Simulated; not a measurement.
Input and output of a self-consistent single point for AuAl2 (I4mm, 3 atoms in the cell) (unnamed code)

Computed with PBE (plane waves, PAW; the unnamed code).

The input file:

Unnamed-code input:
```yaml
crystal:
  lattice:
    - [0.000000, 3.015000, 3.015000]
    - [3.015000, 0.000000, 3.015000]
    - [3.015000, 3.015000, 0.000000]
  atoms:
    - { symbol: Al, position: [0.250000, 0.250000, 0.250000] }
    - { symbol: Al, position: [0.750000, 0.750000, 0.750000] }
    - { symbol: Au, position: [0.008292, 0.008292, -0.008292] }
basis:
  ecutwfc: 420.0
kpoints:
  mp_grid: { grid: [10, 10, 10] }
hamiltonian:
  xc: pbe
  pseudopotentials: { kind: paw }
scf:
  occupations: { method: fermi_dirac, width: 0.1 }
output:
  forces: true
  eigenvalues: true
  stress: true
```

Log, with long lists cut:

```
WARN dft: RAYON_NUM_THREADS=1 ignored (pool sized by the plan → 1); use --threads N
Pseudopotentials: kind: paw
Pseudopotential: Al, paw, valence charge 3
Pseudopotential: Au, paw, valence charge 19
Crystal: 3 atoms, lattice volume = 54.814 Å³
Basis set: ecut = 420 eV, 1067 PW (Γ), exchange–correlation on 60×60×60 points (8 copies of the dense FFT grid, shifted against one another)
Bands: 17, of which v1, the nominal top of the filled ones, is band 13 counted from 1 (12 counted from 0)
Symmetry: 8 space group operations
Space group: I4mm (ITA 107), of the structure as read, at distance tolerance 3.8e-5 Å
k-points: 102 of 1000 (time reversal used)
Initial density: superposition of atomic densities (neutral atoms: chi_scale 0, normalization atom), corrected by the library's trained network
Initial wavefunctions: pseudopotential atomic-orbital guess
Eigensolver: davidson
Functional: x = pbe(κ = 0.804, μ = 0.2195149727645171), c = pbe(β = 0.06672455060314922)
SCF iter   1: F=—  HF=-14225.635368 eV  |F-HF|=—  |Δ(HF+E_count)|=         —  Δρ=2.62e-3  dr2=3.47e-3  ethr=1.77e-3  ⟨swp⟩=5.2  Hψ=8734  notcnv=0
all-band conjugate gradients solve this SCF's bands
preconditioner: auto → Kerker (q_TF=auto, 2.394 Å⁻¹)
SCF iter   2: F=—  HF=-14225.635822 eV  |F-HF|=—  |Δ(HF+E_count)|=   4.55e-4  Δρ=1.20e-3  dr2=7.82e-4  ethr=1.39e-5  ⟨swp⟩=2.3  Hψ=3214  notcnv=0
SCF iter   3: F=—  HF=-14225.636191 eV  |F-HF|=—  |Δ(HF+E_count)|=   3.69e-4  Δρ=6.24e-4  dr2=2.84e-4  ethr=3.13e-6  ⟨swp⟩=1.1  Hψ=1743  notcnv=0
SCF iter   4: F=—  HF=-14225.636374 eV  |F-HF|=—  |Δ(HF+E_count)|=   1.83e-4  Δρ=1.38e-4  dr2=1.88e-5  ethr=1.14e-6  ⟨swp⟩=2.0  Hψ=2485  notcnv=0
SCF iter   5: F=—  HF=-14225.636346 eV  |F-HF|=—  |Δ(HF+E_count)|=   2.80e-5  Δρ=5.01e-5  dr2=2.58e-6  ethr=7.52e-8  ⟨swp⟩=2.0  Hψ=2519  notcnv=0
SCF iter   6: F=—  HF=-14225.636347 eV  |F-HF|=—  |Δ(HF+E_count)|=   8.84e-7  Δρ=1.36e-5  dr2=1.03e-7  ethr=4.00e-10  ⟨swp⟩=4.2  Hψ=8971  notcnv=0
SCF iter   7: F=-14225.636347 eV  HF=-14225.636347 eV  |F-HF|=1.51e-10  |Δ(HF+E_count)|=   1.92e-8  Δρ=1.38e-6  dr2=7.33e-10  ethr=4.00e-10  ⟨swp⟩=4.1  Hψ=5585  notcnv=0
SCF 1 converged in 7 iterations: F = -14225.636347 eV  dr2 = 7.33e-10
SCF converged after 7 iterations
Free energy (F): -14225.636347 eV
Harris-Foulkes:  -14225.636347 eV  (|F-HF|=1.51e-10)
Internal energy: -14225.608366 eV  (E = F + TS)
E sigma→0 (E₀):  -14225.622357 eV
Entropy (-TS):   -0.027981 eV (-9.327 meV/atom)
Fermi energy:    11.044385 eV
--- Per-component energies (eV) ---
  E_band       = -378.444622
  E_kinetic    = 649.591568
  E_local      = -2983.362681  (includes V_loc(G=0)·N_el)
  E_nonlocal   = 88.503453
  E_hartree    = 1283.515995
  E_xc         = -309.226256
  E_vxc        = -335.632999  (∫ρ·V_xc dr)
  E_paw        = -10638.285193  (= ΣΔE_a)
  E_vpaw       = -364.578611  (= ΣTr[D̂ρ^β])
  E_aug_tail   = 0.001413  (compensation charges beyond the density's cutoff)
  E_ewald      = -2316.346665
  E_smearing   = -0.027981  (= −TS)
  E_closure    = 0.000000  (closes the sum)
  Σ components = -14225.636347   (vs F -14225.636347, Δ=0.00e0)
--- Forces (eV/Å), atoms counted from 1 ---
  atom   1  Al    -0.00000000     0.00000000     0.19796484
  atom   2  Al     0.00000000     0.00000000     0.19796484
  atom   3  Au     0.00000000     0.00000000    -0.39594627
  max |Σ_I F_I| component: 1.66e-5 eV/Å
--- Stress (GPa, compression-positive) ---
        1.855333       0.000000       0.000000
        0.000000       1.855333       0.000000
        0.000000      -0.000000       1.757454
  P = ⅓ Tr σ = 1.8227 GPa (18.227 kbar)
  The stress holds the Pulay correction. Without it, at fixed plane waves, as pw.x and ABINIT print it: P = 1.7713 GPa
--- Band table (eV; the first three rows and the last of 102) ---
  k-point 0: bands = ["-96.0879", "-47.4742", "-47.4742", "-47.4727", "0.6046", "4.5305", "4.5355", "4.5355", "5.4735", "5.4757", "13.1770", "13.9781", "13.9781", "13.9935", "14.9066", "14.9074", "14.9074"]
  k-point 1: bands = ["-96.0879", "-47.4743", "-47.4742", "-47.4727", "0.7343", "4.4900", "4.5650", "4.5680", "5.4667", "5.4689", "12.1171", "13.3718", "13.4717", "13.5145", "15.4456", "15.4487", "16.0246"]
  k-point 2: bands = ["-96.0879", "-47.4745", "-47.4743", "-47.4728", "1.1128", "4.3889", "4.6441", "4.6470", "5.4620", "5.4643", "10.0315", "12.7360", "12.7363", "13.6248", "15.5352", "15.5497", "15.8774"]
  k-point 101: bands = ["-96.0879", "-47.4746", "-47.4746", "-47.4737", "3.8273", "4.0437", "4.8669", "5.3299", "5.3299", "5.7703", "6.0862", "8.9715", "8.9715", "12.2341", "13.1368", "18.6419", "20.7155"]
```

The run converged in 7 iterations.

The starting cell has typed, rounded lattice constants, without a prior relaxation at this level. Its lattice was rescaled by up to half a per cent. One atom was moved a little off its site on purpose. Spin-orbit coupling is off. The unnamed code's pressure includes its estimate of the finite-basis (Pulay) stress.
